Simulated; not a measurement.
## monolayer 1H MoS2: an Au adatom on the sheet's surface, started on S

Level of theory: PBE, PAW (plane waves to 420 eV). Set-up: 48-site cell; 3×3×1 Γ-centred k-points; start: bound to S, open side; no spin–orbit coupling; not converged in cell size; relaxed from one start, so a lower configuration may exist.

Neighbours after relaxation, in Å: of the Au atom: S 2.35.

The name describes the start; the neighbours show where the added atom ended.

```json
[
 {"charge": "0", "moment (μB)": "1.0", "largest move off a lattice site (Å)": "0.01"}
]
```
